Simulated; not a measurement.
# CaO, response to strain

Take CaO in the rock salt structure (space group Fm-3m, No. 225; a = 4.767 Å) as the base. Axes: x, y, z lie along the cube axes.

Strains are applied to the cell and any free atomic positions relax; under biaxial strain the out-of-plane vector relaxes too.

Level of theory: PBEsol (plane waves to 420 eV, PAW, without spin-orbit coupling).

```json
[
 {"variant": "base", "shortest interatomic distance": "2.383 Å", "band gap": "3.54 eV", "electron mass": "1.4 mₑ along k, 0.42 mₑ across (at X)"},
 {"variant": "biaxial strain +1.53 %, plane normal [110], relaxed out of plane", "shortest interatomic distance": "2.392 Å", "band gap": "3.49 eV", "electron mass": "1.4 mₑ along k, 0.43 mₑ across (at T)"},
 {"variant": "isotropic strain −2.76 %", "shortest interatomic distance": "2.318 Å", "band gap": "3.48 eV", "electron mass": "1.4 mₑ along k, 0.39 mₑ across (at X)"},
 {"variant": "isotropic strain −0.16 %", "shortest interatomic distance": "2.380 Å", "band gap": "3.54 eV", "electron mass": "1.4 mₑ along k, 0.42 mₑ across (at X)"}
]
```

A biaxial case was relaxed in a doubled cell and then solved in the primitive one. Masses are band curvatures over ±0.01 Å⁻¹ around the edge. Along k means along the line from Γ to the band edge. No phonon test of stability was made. The base started in Cmce and relaxed to Fm-3m at this level.

The program is a quantum-chemistry and plane-wave code.
